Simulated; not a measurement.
Pulling apart fcc Au on a (311) plane

A periodic column of 10 atoms of fcc Au on a (311) plane, 12.5 Å high with a cross-section of 14.33 Å², is opened rigidly by δ between two planes (Au and Au) that lie 1.25 Å apart in the crystal; no atom relaxes. E is the energy per area over the closed crystal. It reaches 1.86 J/m² at δ = 3.5 Å and 1.879 J/m² at 7 Å, which is taken as W, the work of separation into unrelaxed faces. Rose's binding relation, made for metals, has E = W·[1 - (1 + t)·exp(-t)] with t = δ/λ, so each row gives a t, and t should be a line through zero in δ. At large t a small error in W moves t much: 1 % in W is about 0.05 at t = 3. These are PBE (plane waves to 420 eV, PAW) values and carry that method's errors. All rows share a 15×9×4 k mesh and Fermi-Dirac smearing of 0.1 eV (energies taken to zero smearing), without spin polarisation or spin-orbit coupling.

| δ (Å) | t | E (J/m²) |
|---|---|---|
| 0.30 | 0.54 | 0.195 |
| 0.45 | 0.82 | 0.372 |
| 0.60 | 1.09 | 0.562 |
| 0.80 | 1.47 | 0.809 |
| 1.00 | 1.84 | 1.032 |
| 1.70 | ? | ? |

The 5 complete rows are fitted with a straight line, t against δ. With u = δ - 0.63, the rows have u = -0.33000, -0.18000, -0.03000, 0.17000, 0.37000. Means: u 0, t 1.152. About the means, the sum of products is 0.57220 and the sum of squares of u is 0.30800; the slope is their ratio. Least squares gives t = 1.152 + 1.858·u. Residuals (row less fit): 0.001, 0.002, -0.006, 0.002, 0.001; standard error 0.004 (degrees of freedom: 3). The slope gives λ = 0.54 Å, and the line's value at δ = 0 is -0.02, where the relation has zero. The relation's largest opening stress is W/(e·λ) = 1.879/(2.718 × 0.54) × 10 = 13 GPa; the steepest step between computed openings has 13 GPa.

**Question.** What does the fit predict for t at δ = 1.70, and how far is the calculated value from it?

**Answer.** u = 1.07000, so t = 1.152 + 1.858 × 1.07000 = 3.140. The calculation gives 3.19, 0.050 above the prediction (1.9 % of the range of t in the table). The row lies outside the fitted rows, so this is an extrapolation.

 Openings of 0.15, 1.3, 2.2 and 2.8 Å were run too and aren't shown. Only series are tabulated where E rises all the way to W of 0.6 J/m² or more and the shown t lie near a line through zero, so the table doesn't show how often the relation holds.

In energy, the predicted t means E = 1.879 × [1 - (1 + 3.14)·exp(-3.14)] = 1.54 J/m², against 1.56 J/m² from the run.

Each row is one calculation, so residuals can be the form's limits or numerical noise.
